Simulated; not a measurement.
La2O3 (P-3m1), PBEsol with spin-orbit coupling, rigid bands run with an electronic-structure code. Condition of this run: spin-orbit coupling switched on. Band gap 3.76 eV, N_c = 1.95e20 cm⁻³ and N_v = 7.00e20 cm⁻³ at 300 K, conductivity masses along y (a = (3.91, 0.00, 0.00) Å; b = (-1.95, 3.38, 0.00) Å; c = (0.00, 0.00, 6.04) Å) of 2.32 mₑ (electrons) and 3.30 mₑ (holes). Take k_BT = 0.02585 eV.

Question: A film of it is 8 nm thick, with its normal along the direction named. Estimate the confinement energies in an infinite well.

Answer: ħ²π²/(2m t²) = 0.376 eV·nm²/(m/mₑ × t²) gives 2.53 meV for electrons and 1.78 meV for holes, so the gap would widen to about 3.76 eV. Finite barriers and nonparabolic bands lower this, and with several valleys or bands the heaviest mass along the normal sets the lowest level, not this average.

Question: What thermal injection velocity √(2k_BT/πm) limits a ballistic channel along the direction named?

Answer: 3.53e6 cm/s for electrons and 2.96e6 cm/s for holes, a ratio of √(m_h/m_e) = 1.19, for dilute carriers.

Question: Find the intrinsic carrier density and the intrinsic Fermi level.

Answer: n_i = √(N_c N_v) exp(−E_g/2k_BT) = 3.69e20 × exp(−72.72) = 9.7e-12 cm⁻³. The level lies (k_BT/2) ln(N_v/N_c) = 17 meV from mid-gap (positive towards the conduction band). Each 0.1 eV added to the gap lowers n_i by a factor of 6.9.

Rigid bands with the computed gap; masses take one relaxation time for all states.
